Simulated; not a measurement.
# Ga2Au, response to strain

Consider Ga2Au (space group Pnma, No. 62; a = 7.0173 Å, b = 3.6616 Å, c = 8.1817 Å; a cell from a computed database, its experimental status unchecked). Axes: x, y, z lie along a, b, c of the conventional cell.

Strains are applied to the cell and any free atomic positions relax; under biaxial strain the out-of-plane vector relaxes too.

Method: PBEsol (plane waves to 420 eV, PAW, scalar-relativistic without spin-orbit coupling).

Notes on the quantities. pressure: mean of the normal stresses, compression positive.

```csv
change,pressure,volume per atom,space group
base,0.0 GPa,17.52 Å³,Pnma (No. 62)
"biaxial strain −0.46 %, plane normal [001], relaxed out of plane",0.2 GPa,17.46 Å³,Pnma (No. 62)
"biaxial strain +3.46 %, plane normal [001], relaxed out of plane",?,?,Pnma (No. 62)
uniaxial strain ε_xx = −2.71 %,2.6 GPa,17.04 Å³,Pnma (No. 62)
tensor shear ε_yz = −0.43 %,0.0 GPa,17.52 Å³,P2_1/c (No. 14)
```

Question: Complete the table.

Answer: 
- biaxial strain +3.46 %, plane normal [001], relaxed out of plane, pressure: -1.5 GPa
- biaxial strain +3.46 %, plane normal [001], relaxed out of plane, volume per atom: 18.02 Å³

Without a gap, meshes like the base's 6×10×5 leave anisotropic stresses uncertain by several tenths of a GPa, and small strain energies with them. No phonon test of stability was made.

The program is a first-principles code.
